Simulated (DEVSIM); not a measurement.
Structure: isotype n-n heterojunction GaP/Si, at 300 K.

| layer (left to right) | material | thickness (μm) | Nd (cm⁻³) | τn (s) | τp (s) |
|---|---|---|---|---|---|
| 1 | GaP | 0.170 | 5.5e16 | 2.7e-6 | 2.7e-6 |
| 2 | Si | 0.330 | 4.6e15 | 2.7e-6 | 2.7e-6 |

Left contact: ohmic. Right contact: ohmic. Voltage is applied to the left contact. Recombination: SRH at mid-gap. Mobility is constant in doping.

Constants are typed, rounded textbook-type inputs, not results; the design itself was drawn at random and stands for no fabricated device. Values at 300 K.

| parameter | GaP | Si |
|---|---|---|
| gap (eV) | 2.26 | 1.124 |
| affinity (eV) | 3.8 | 4.05 |
| permittivity | 11.1 | 11.7 |
| Nc (cm⁻³) | 1.8e19 | 2.86e19 |
| Nv (cm⁻³) | 1.9e19 | 3.1e19 |
| μn (cm²/Vs) | 250 | 1417 |
| μp (cm²/Vs) | 150 | 470 |

Simulated with DEVSIM: 1D drift-diffusion, Boltzmann statistics, complete ionisation; no tunnelling, impact ionisation, image-force lowering or self-heating. Band offsets follow the typed affinities; no thermionic-emission limit at abrupt steps, no polarisation charge.

**Question.** Tabulate band edges, carrier densities and field at zero bias.

**Answer.** Energies count from the Fermi level of the right contact; mesh points crowd at the junctions.

```tsv
x (μm)	Ec (eV)	Ev (eV)	n (cm⁻³)	p (cm⁻³)	field (V/cm)
0.000	0.150	-2.110	5.5e16	< 1e2	40
0.003639	0.150	-2.110	5.5e16	< 1e2	41
0.01046	0.150	-2.110	5.5e16	< 1e2	48
0.02156	0.150	-2.110	5.5e16	< 1e2	77
0.05028	0.150	-2.110	5.4e16	< 1e2	390
0.09167	0.157	-2.103	4.2e16	< 1e2	4000
0.1264	0.193	-2.067	1.0e16	< 1e2	20000
0.1517	0.270	-1.990	5.2e14	< 1e2	41000
0.1614	0.315	-1.945	9.3e13	< 1e2	50000
0.1674	0.346	-1.914	2.7e13	< 1e2	55000
0.1706	0.114	-1.010	3.5e17	340	51000
0.1769	0.138	-0.986	1.4e17	860	30000
0.1865	0.161	-0.963	5.7e16	2000	18000
0.2024	0.182	-0.942	2.5e16	4700	10000
0.2442	0.207	-0.917	9.4e15	12000	3500
0.3029	0.219	-0.905	5.9e15	20000	1100
0.3860	0.224	-0.900	4.9e15	24000	270
0.4366	0.225	-0.899	4.7e15	25000	130
0.4728	0.226	-0.898	4.6e15	25000	87
0.4872	0.226	-0.898	4.6e15	25000	81
0.4947	0.226	-0.898	4.6e15	25000	80
0.5000	0.226	-0.898	4.6e15	25000	79
```
